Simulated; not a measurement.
**Zr3N4, pressure series**

The parent structure is Zr3N4 (space group Fd-3m, No. 227; a = 9.0830 Å; a cell from a computed database, its experimental status unchecked).

Cell and atoms are relaxed at each pressure.

Calculations: PBEsol (plane waves to 420 eV, PAW, no spin-orbit coupling).

Notes on the quantities. hole mass: degenerate bands, along [100].

| change | smallest direct gap | density | hole mass |
|---|---|---|---|
| base | 0.68 eV | 5.84 g/cm³ | 0.50 mₑ (at X) |
| pressure −2 GPa | 0.69 eV | 5.79 g/cm³ | 0.48 mₑ (at X) |
| pressure −1 GPa | 0.68 eV | 5.82 g/cm³ | 0.48 mₑ (at X) |
| pressure 0.3 GPa | 0.67 eV | 5.85 g/cm³ | 0.52 mₑ (at X) |
| pressure 0.7 GPa | 0.67 eV | 5.86 g/cm³ | 0.43 mₑ (at X) |
| pressure 1.5 GPa | 0.67 eV | 5.88 g/cm³ | 0.49 mₑ (at X) |
| pressure 3 GPa | 0.65 eV | 5.92 g/cm³ | 0.48 mₑ (at X) |
| pressure 5 GPa | 0.64 eV | 5.97 g/cm³ | 0.48 mₑ (at X) |
| pressure 7.5 GPa | 0.62 eV | 6.04 g/cm³ | 0.47 mₑ (at X) |
| pressure 10 GPa | 0.60 eV | 6.10 g/cm³ | 0.47 mₑ (at X) |

Load acts through the strain it causes; cell and atoms are relaxed under it. Effective masses come from finite differences of ±0.01 Å⁻¹; the jumps in hole mass between neighbouring pressures (0.52 mₑ at 0.3 GPa, 0.43 mₑ at 0.7 GPa) are numerical scatter, not an effect of pressure, and no trend can be read from that column. Whether these cells are dynamically stable was not tested. Competing high-pressure phases were not computed.

The program is a first-principles code.
